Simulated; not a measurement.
Rock-salt VN (cubic form, which distorts at low temperature) was calculated with r²SCAN (plane waves, PAW).

Settings: plane-wave cutoff 600 eV, 26×26×26 k mesh, Fermi–Dirac smearing of width 0.0477 eV, no spin polarisation, scalar-relativistic PAW data made under PBE.

Computed at the level's own relaxed cell.

Elastic tensor (GPa, Voigt notation, ions relaxed):

```
  663.4   172.3   172.3     0.0     0.0     0.0
  172.3   663.4   172.3     0.0     0.0     0.0
  172.3   172.3   663.4     0.0     0.0     0.0
    0.0     0.0     0.0   147.6     0.0     0.0
    0.0     0.0     0.0     0.0   147.6     0.0
    0.0     0.0     0.0     0.0     0.0   147.6
```

Worked from these constants: the tetragonal shear constant is C′ = (C11 − C12)/2 = 245.5 GPa against C44 = 147.6 GPa, so the C44 shear is the softer. The Zener ratio C44/C′ is 0.60 (1 for an isotropic solid), and the Cauchy pressure C12 − C44 is 24.7 GPa. With C11 + 2C12 = 1008.0 GPa all three Born conditions hold; they don't test modes at the zone boundary.

Measured, for comparison: elastic constant C11 533 GPa, elastic constant C12 135 GPa, elastic constant C44 133 GPa (temperature not stated, not corrected to a static lattice, single-crystal film on MgO(001), surface acoustic waves; as tabulated in Holec et al. (2012), arXiv:1111.2737). Computed less measured: elastic constant C11 +24 %, elastic constant C12 also higher, elastic constant C44 +11 %.

Note: symmetry holds this phase in the static calculation, where it need not be a minimum.

Computed values are for the static lattice.
